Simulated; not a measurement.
Consider TlBr in the CsCl type structure (space group Pm-3m, No. 221).

```
TlBr
1.0
    4.05322     0.00000     0.00000
    0.00000     4.05322     0.00000
    0.00000     0.00000     4.05322
Tl Br
1 1
Direct
  0.00000   0.00000   0.00000
  0.50000   0.50000   0.50000
```

Cartesian axes are those of the cell as printed.

Calculations: PBE (plane waves to 420 eV, PAW, scalar-relativistic without spin-orbit coupling).

Strains are applied to the cell and any free atomic positions relax.

One change was made to it. Results:

The hole mass goes from 0.31 mₑ along k, 0.52 mₑ across (at X) to 0.33 mₑ along k, 0.54 mₑ across (at X); the valley order (the lowest conduction-band minima on the path, energy above the VBM, named in the base's zone) goes from X along ⟨100⟩ 1.99 eV; R along ⟨111⟩ 2.35 eV to X along [010] 1.96 eV; X along [001] 2.10 eV; R along [111] 2.35 eV; the electron mass changes from 0.18 mₑ along k, 0.24 mₑ across (at X) to 0.19 mₑ along k, 0.25 mₑ across (at X); the energy rises by 2.3 meV/atom.

Problem. Which change produced these results?
(A) uniaxial strain ε_zz = +2.50 %
(B) uniaxial strain ε_zz = +0.50 %
(C) uniaxial strain ε_zz = +1.50 %

Solution. A, uniaxial strain ε_zz = +2.50 %. For comparison, the valley order in the other runs: uniaxial strain ε_zz = +1.50 % gives X along [010] 1.97 eV; X along [001] 2.06 eV; R along [111] 2.35 eV; uniaxial strain ε_zz = +0.50 % gives X along [010] 1.99 eV; X along [001] 2.02 eV; R along [111] 2.35 eV.

Spin-orbit coupling, missing from the scalar runs, can matter with Tl. The levels and masses belong to the bands next to the band gap. Effective masses come from finite differences of ±0.01 Å⁻¹. Along k means along the line from Γ to the band edge. Whether these cells are dynamically stable was not tested.

The program is an electronic-structure code.
